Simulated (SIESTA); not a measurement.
Band structure of Na₂Se (Fm-3m, 3 atoms in the cell).

```
CELL_PARAMETERS angstrom
      0.00000     3.37977     3.37977
      3.37977     0.00000     3.37977
      3.37977     3.37977     0.00000
ATOMIC_POSITIONS crystal
  Na 0.25000 0.25000 0.25000
  Na 0.75000 0.75000 0.75000
  Se 0.00000 0.00000 0.00000
```

Method: SIESTA with GGA PBEsol, numerical atomic orbitals DZP, PseudoDojo PBEsol standard norm-conserving potentials (rewritten from UPF to PSML).

Settings: XC.functional = GGA; XC.authors = PBEsol; potentials = PseudoDojo PBEsol standard; PAO.BasisSize = DZP; PAO.EnergyShift = 0.005 Ry; MeshCutoff = 300 Ry; kgrid.MonkhorstPack = 7 7 7; OccupationFunction = FD; ElectronicTemperature = 50 meV; MaxSCFIterations = 150; SCF.Mixer.Method = Pulay; SCF.Mixer.Weight = 0.2; SCF.Mixer.History = 6; SCF.DM.Tolerance = 1.0E-04.

The starting cell comes from a database of computed structures (which also holds hypothetical and non-ambient phases and stackings), without a prior relaxation at this level. Values carry the incompleteness of an atom-centred basis.

Q: Predict the gap along the standard path and the places of the band edges.

A: The gap along the path is 2.07 eV, direct at Γ to within 0.01 eV.

Levels in eV from the top of the valence band on the path, bands 14 to 18:
| point | 14 | 15 | 16 | 17 | 18 |
|---|---|---|---|---|---|
| Γ | -10.61 | 0.00 | 0.00 | 0.00 | 2.07 |
| X | -10.29 | -1.68 | -0.57 | -0.57 | 3.60 |
| W | -10.32 | -1.19 | -1.19 | -0.71 | 4.62 |
| K | -10.32 | -1.42 | -1.09 | -0.44 | 4.26 |
| L | -10.40 | -1.86 | -0.17 | -0.17 | 4.32 |
| U | -10.32 | -1.42 | -1.09 | -0.44 | 4.26 |

Higher empty bands are left out: an atom-centred basis made for the valence describes them poorly.
